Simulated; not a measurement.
The parent structure is IrGe (space group Pnma, No. 62; a = 5.5501 Å, b = 3.5574 Å, c = 6.2501 Å). Axes: x, y, z lie along a, b, c of the conventional cell.

All numbers come from PBEsol (PAW, no SOC).

Base values:

| Property | Result |
|---|---|
| Pressure | 0.0 GPa |

It is then changed as follows: uniaxial strain ε_yy = +0.70 %, all other strain components held at zero, atoms relaxed at fixed cell.

**Question.** What does the calculation give for the energy relative to the base and pressure after the change?

**Answer.** The energy increases by 0.4 meV/atom; the pressure (mean of the normal stresses, compression positive) goes from zero to -1.2 GPa.

Without a gap, meshes like the base's 9×13×8 leave anisotropic stresses uncertain by several tenths of a GPa, and small strain energies with them. Stability against distortions was not tested. All final runs are without spin polarisation.
